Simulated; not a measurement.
# TaC, response to strain

Consider TaC in the rock salt structure (space group Fm-3m, No. 225; relaxed with 0.1 eV smearing).

```
TaC
1.0
    0.00000     2.22002     2.22002
    2.22002     0.00000     2.22002
    2.22002     2.22002     0.00000
C Ta
1 1
Cartesian
  0.00000   0.00000   0.00000
  2.22002   2.22002   2.22002
```

Cartesian axes are those of the cell as printed.

Strains are applied to the cell and any free atomic positions relax; under biaxial strain the out-of-plane vector relaxes too; under stress the whole cell relaxes.

Levels (PAW): PBEsol (420 eV, scalar-relativistic without spin-orbit coupling); r2SCAN (500 eV, no spin-orbit coupling).

Pressures by level, all at the geometries relaxed with PBEsol:

```json
[
 {"case": "base", "PBEsol": "0.0 GPa", "r2SCAN": "5.3 GPa"},
 {"case": "biaxial strain +4.94 %, plane normal [111], relaxed out of plane", "PBEsol": "-18.1 GPa", "r2SCAN": "-13.8 GPa"},
 {"case": "isotropic strain −0.50 %", "PBEsol": "5.3 GPa", "r2SCAN": "10.8 GPa"},
 {"case": "isotropic strain +1.44 %", "PBEsol": "-13.5 GPa", "r2SCAN": "-8.9 GPa"},
 {"case": "strain tensor (xx, yy, zz, yz, xz, xy) = (+1.25, +0.67, +1.73, +1.27, +0.25, −0.99) %", "PBEsol": "-11.4 GPa", "r2SCAN": "-6.7 GPa"},
 {"case": "uniaxial stress, 5 GPa compression along x", "PBEsol": "1.7 GPa", "r2SCAN": "7.0 GPa"}
]
```

Single points use the geometry relaxed with PBEsol. Their cutoffs differ, which shifts pressures a little. Stability under load was not tested beyond the relaxation. The final runs are not spin-polarised. An odd electron count without spin: TaC.
